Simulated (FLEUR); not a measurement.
Several settings converged on Tl (P-3m1, 2 atoms in the cell)

```yaml
crystal:
  lattice:
    - [1.72481, -2.98746, 0.00000]
    - [1.72481, 2.98746, 0.00000]
    - [0.00000, 0.00000, 5.50344]
  atoms:
    - { symbol: Tl, position: [0.33333, 0.66667, 0.25909] }
    - { symbol: Tl, position: [0.66667, 0.33333, 0.75000] }
```

Base method: PBE, all-electron FLAPW (FLEUR), scalar-relativistic valence.

Base settings: Kmax = 3.8 1/bohr; GmaxXC = 13.3 1/bohr; xcFunctional = pbe; jspins = 1; l_soc = F; mode = hist; fermiSmearingEnergy = 0.00367493 Htr; mesh (inpgen div1-3) = 5 5 3; inpgen gamma flag = false; Gmax = 13.3 1/bohr.

**Shifted k-point meshes**

Even meshes shifted off Γ in the plane don't keep the symmetry of a hexagonal lattice, which can add to the mesh error.

Only quantities that move along the ladder and can be compared are tabulated.

```tsv
kpt_div	free energy less the last step's (meV/atom)	largest difference of a force vector from the last step's (eV/Å)
2 2 2	455.12	0.052
4 4 2	144.26	0.024
6 6 4	-16.30	0.002
8 8 4	-24.67	0.001
14 14 8	0.00	0.000
```

Coarsest kpt_div that holds the forces within 0.02 eV/Å of the last step, with all finer ones: 6 6 4; the step before is off by 0.024 eV/Å.

Coarsest kpt_div that holds the free energy within 5 meV/atom: not settled: the last two steps still differ by 25 meV/atom, over half the tolerance, so the ladder does not show it.

**The k-point mesh at a smearing width of 0.3 eV**

In this ladder: fermiSmearingEnergy = 0.0110248 Htr. kpt_gamma = true, except at 5 5 3, where it is false, so that step differs from its neighbours in more than density.

Only quantities that move along the ladder and can be compared are tabulated.

```tsv
kpt_div	free energy less the last step's (meV/atom)	largest difference of a force vector from the last step's (eV/Å)
4 4 2	25.19	0.012
5 5 3	3.17	0.026
6 6 3	0.46	0.010
12 12 7	0.13	0.000
15 15 8	0.00	0.000
```

Coarsest kpt_div that holds the forces within 0.02 eV/Å of the last step, with all finer ones: 6 6 3; the step before is off by 0.026 eV/Å.

Coarsest kpt_div that holds the free energy within 2 meV/atom of the last step, with all finer ones: 6 6 3; the step before is off by 3.2 meV/atom.

**The mesh under tetrahedron occupations**

In this ladder: mode = tetra; fermiSmearingEnergy = 0.0001 Htr; kpt_gamma = true.

Only quantities that move along the ladder and can be compared are tabulated.

| kpt_div | free energy less the last step's (meV/atom) | largest difference of a force vector from the last step's (eV/Å) |
|---|---|---|
| 5 5 3 | 183.74 | 0.008 |
| 6 6 3 | 184.15 | 0.034 |
| 7 7 4 | 121.03 | 0.115 |
| 11 11 6 | 45.65 | 0.038 |
| 13 13 7 | 27.72 | 0.006 |
| 21 21 11 | 0.00 | 0.000 |

Coarsest kpt_div that holds the free energy within 5 meV/atom: not settled: the last two steps still differ by 28 meV/atom, over half the tolerance, so the ladder does not show it.

Coarsest kpt_div that holds the forces within 0.02 eV/Å of the last step, with all finer ones: 13 13 7; the step before is off by 0.038 eV/Å.

Two neighbours can agree and both be off: 5 5 3 and 6 6 3 differ by 0.41 meV/atom in the free energy, yet lie about 180 meV/atom from the last step.

On the base run: the starting cell has typed, rounded lattice constants, without a prior relaxation at this level. Its lattice was rescaled by up to half a per cent. One atom was moved a little off its site on purpose. Values depend on the basis (sphere radii, cutoffs, local orbitals), which need not be converged.
